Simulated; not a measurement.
Defect migration in hcp Ru: Zn-vacancy pair (Zn on one host Ru site, one Ru site vacant), neutral cell. Method: PBE, PAW (plane waves to 420 eV).

Cell of 36 host sites held at the relaxed PBE lattice; a 2×2×2 k-point mesh shifted by half a step along c; Fermi-Dirac width 0.10 eV, spin-restricted; finite-size errors left in. Energies are static. Forms of the defect that were not tried may lie lower.

Barriers: single points on a 4×4×4 k-point mesh shifted by half a step along c at the bands' geometries.

Relaxed starting cell (atoms counted from 1):

```xyz
35
Lattice="8.1642 0.0000 0.0000 -4.0821 7.0704 0.0000 0.0000 0.0000 8.5861" Properties=species:S:1:pos:R:3 pbc="T T T"
Zn    -0.0430     1.5525     1.1670
Ru    -0.0303     1.5607     5.3808
Ru    -1.3911     3.9473     1.0876
Ru    -1.3752     3.9216     5.3800
Ru    -2.7257     6.2587     1.0875
Ru    -2.7402     6.2857     5.3801
Ru     2.7499     1.5867     1.0940
Ru     2.7213     1.5858     5.3936
Ru     1.3819     3.9549     1.0941
Ru     1.3671     3.9308     5.3936
Ru    -0.0084     6.2868     1.0823
Ru    -0.0029     6.2899     5.3949
Ru     5.4160     1.5623     1.0942
Ru     5.4575     1.5476     5.3733
Ru     4.0664     3.9261     1.0915
Ru     4.0711     3.9287     5.3939
Ru     2.6940     6.2759     1.0944
Ru     2.7023     6.3195     5.3740
Ru     1.3768     0.7867     3.2716
Ru     1.3504     0.8028     7.5015
Ru     0.0028     3.1657     3.2713
Ru     0.0039     3.1349     7.5014
Ru    -1.3682     5.5018     3.2447
Ru    -1.3714     5.4996     7.5222
Ru     4.0544     0.7760     3.2453
Ru     4.0860     0.7865     7.5251
Ru     2.7148     3.1453     3.2480
Ru     2.7122     3.1438     7.5231
Ru     1.3323     5.4902     3.2452
Ru     1.3573     5.5122     7.5247
Ru     6.8022     0.7916     7.5133
Ru     5.4271     3.1586     3.2492
Ru     5.4444     3.1362     7.5339
Ru     4.0822     5.4881     3.2491
Ru     4.0716     5.5139     7.5336
```

End state 1 differs by these moves (Å; atoms that move under 0.08 Å are left out):

```csv
atom,element,Δx,Δy,Δz
1,Zn,-1.29,-0.74,2.00
```

Problem. What forward and backward barriers to end state 1 does PBE, PAW give?

Solution. forward 0.83 eV, backward 0.83 eV; at the saddle point atom 1 has neighbours 4 Ru at 2.47, 4 Ru at 3.03 Å. The saddle point's order was not checked, and it lies on a symmetry element of the cell, where a band can be held.
